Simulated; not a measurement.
## TiAl (0 0 1) on tetragonal HfO2 (0 0 1) (film strained to the substrate, started from cuts of the bulks and a machine-learned relaxation; slabs Hf30O60 and Al24Ti16, which can lie off the formulas)

A periodic stack without vacuum, TiAl (0 0 1) on tetragonal HfO2 (0 0 1) (film strained to the substrate, started from cuts of the bulks and a machine-learned relaxation; slabs Hf30O60 and Al24Ti16, which can lie off the formulas): substrate slab Hf30O60, film Al24Ti16, surface cells [[-2, 1], [-1, -2]] and [[-2, 2], [-2, -2]], film strained by +0.9 and +0.9 %, outermost planes O/O and Al/Al as cut, which need not be the usual terminations and can put a slab off its formula.

The start was prepared with a machine-learned potential, and the result is one local minimum, with the in-plane cell held and forces under 0.04 eV/Å; the film can end far from its bulk form.

Level of theory: PBE (plane waves to 420 eV, PAW). No spin–orbit coupling; the runs are not spin-polarised; PBE gaps are too small against experiment. Its k-point mesh 3×3×1, Fermi–Dirac width 0.05 eV.

interface area: 65.0 Å²
period: 26.78 Å
heights between the nearest atoms of the two slabs at the two interfaces: 1.69 and 1.68 Å
Al–Hf contacts across the interfaces within 1.22 times the sum of covalent radii: 26, mean 3.28 Å
Al–O contacts across the interfaces within 1.22 times the sum of covalent radii: 10, mean 1.89 Å

```
CELL_PARAMETERS angstrom
      8.05960     0.00000    -0.00277
      0.00000     8.05959     0.01580
     -1.62138    -0.75209    26.77423
ATOMIC_POSITIONS crystal
  Hf 0.49125 0.49039 0.07091
  Hf 0.68400 0.09723 0.06381
  Hf 0.08014 0.31093 0.06404
  Hf 0.29011 0.91307 0.05822
  Hf 0.89851 0.70662 0.07540
  Hf 0.61580 0.79964 0.16522
  Hf 0.80298 0.40343 0.16297
  Hf 0.21335 0.60361 0.16362
  Hf 0.40440 0.19452 0.16308
  Hf 0.01641 0.02155 0.16722
  O  0.42906 0.69008 0.03088
  O  0.65427 0.33513 0.03298
  O  0.97064 0.52096 0.02918
  O  0.08698 0.07493 0.03184
  O  0.77175 0.87581 0.03197
  O  0.42551 0.67416 0.13195
  O  0.59488 0.29900 0.12713
  O  0.00327 0.50689 0.12885
  O  0.20598 0.09565 0.12397
  O  0.82392 0.89726 0.13083
  O  0.75893 0.62590 0.20357
  O  0.95094 0.23549 0.20272
  O  0.34148 0.41022 0.19881
  O  0.54363 0.01867 0.20020
  O  0.14171 0.82194 0.19764
  O  0.70560 0.59538 0.10634
  O  0.88996 0.20774 0.10391
  O  0.28754 0.39664 0.10107
  O  0.50373 0.98765 0.10085
  O  0.13071 0.77754 0.09666
  Hf 0.61587 0.55413 0.26762
  Hf 0.81117 0.16035 0.26876
  Hf 0.21408 0.34954 0.26474
  Hf 0.41085 0.95152 0.26673
  Hf 0.01068 0.75212 0.26489
  Hf 0.72125 0.87868 0.36592
  Hf 0.92742 0.48255 0.36494
  Hf 0.31730 0.68719 0.36647
  Hf 0.52156 0.28139 0.36389
  Hf 0.12103 0.08895 0.36405
  O  0.47668 0.73373 0.23098
  O  0.67331 0.33835 0.22951
  O  0.08606 0.54044 0.23091
  O  0.26264 0.12518 0.22769
  O  0.87950 0.94733 0.23229
  O  0.51109 0.77018 0.32918
  O  0.71906 0.36908 0.32828
  O  0.11710 0.57310 0.32828
  O  0.31474 0.16791 0.32642
  O  0.90897 0.98155 0.33111
  O  0.80143 0.66566 0.40199
  O  0.99920 0.27086 0.40317
  O  0.41312 0.47773 0.39843
  O  0.59117 0.06306 0.40212
  O  0.20179 0.88111 0.40103
  O  0.81343 0.66892 0.30469
  O  0.01446 0.26866 0.30433
  O  0.41654 0.45316 0.30049
  O  0.60908 0.06460 0.30290
  O  0.20717 0.86455 0.30182
  Hf 0.56999 0.55234 0.46609
  Hf 0.75779 0.14697 0.46683
  Hf 0.15886 0.34957 0.46897
  Hf 0.36981 0.96875 0.46502
  Hf 0.96921 0.74626 0.46758
  Hf 0.69216 0.87134 0.57326
  Hf 0.88594 0.44555 0.56081
  Hf 0.29337 0.66331 0.55590
  Hf 0.48118 0.26884 0.56667
  Hf 0.08409 0.05368 0.56745
  O  0.48275 0.76543 0.43317
  O  0.68146 0.35314 0.42998
  O  0.09616 0.56442 0.42874
  O  0.29089 0.17582 0.42853
  O  0.87924 0.95634 0.43249
  O  0.51500 0.73422 0.53400
  O  0.67120 0.34819 0.52858
  O  0.08662 0.54643 0.52598
  O  0.27299 0.16133 0.52693
  O  0.88979 0.93452 0.53161
  O  0.84014 0.65269 0.60076
  O  0.06667 0.29724 0.59834
  O  0.38642 0.48503 0.60153
  O  0.49855 0.03947 0.59917
  O  0.18556 0.83932 0.59995
  O  0.79478 0.62067 0.50004
  O  0.96665 0.24571 0.50443
  O  0.37564 0.45862 0.50121
  O  0.58070 0.04715 0.50663
  O  0.19391 0.84770 0.50165
  Al 0.89474 0.58934 0.66881
  Al 0.42008 0.55408 0.66883
  Al 0.68062 0.31720 0.66653
  Al 0.89263 0.04822 0.66489
  Al 0.14265 0.31303 0.66478
  Al 0.43371 0.06455 0.66577
  Al 0.65641 0.81491 0.67744
  Al 0.16507 0.82092 0.66827
  Ti 0.92432 0.32378 0.74123
  Ti 0.42908 0.31748 0.73847
  Ti 0.67885 0.07580 0.74439
  Ti 0.92817 0.82196 0.74460
  Ti 0.17349 0.07485 0.73677
  Ti 0.42042 0.82547 0.74171
  Ti 0.67592 0.56784 0.74305
  Ti 0.17246 0.56861 0.73565
  Al 0.93961 0.57590 0.81649
  Al 0.43943 0.57566 0.81475
  Al 0.69122 0.32951 0.81708
  Al 0.94141 0.08085 0.81598
  Al 0.19078 0.32910 0.81415
  Al 0.44154 0.08086 0.81524
  Al 0.69019 0.82763 0.81611
  Al 0.19006 0.82731 0.81513
  Ti 0.95992 0.33080 0.89254
  Ti 0.45451 0.33631 0.89003
  Ti 0.70534 0.08845 0.89462
  Ti 0.94997 0.83837 0.88964
  Ti 0.20752 0.08772 0.88668
  Ti 0.45705 0.83428 0.88672
  Ti 0.70425 0.58257 0.89568
  Ti 0.20562 0.58024 0.88814
  Al 0.97911 0.58019 0.96222
  Al 0.45385 0.61455 0.96269
  Al 0.70401 0.33928 0.96650
  Al 0.99413 0.09047 0.96542
  Al 0.23962 0.34277 0.96423
  Al 0.45334 0.07441 0.96645
  Al 0.72441 0.84686 0.96338
  Al 0.21238 0.83856 0.95381
```
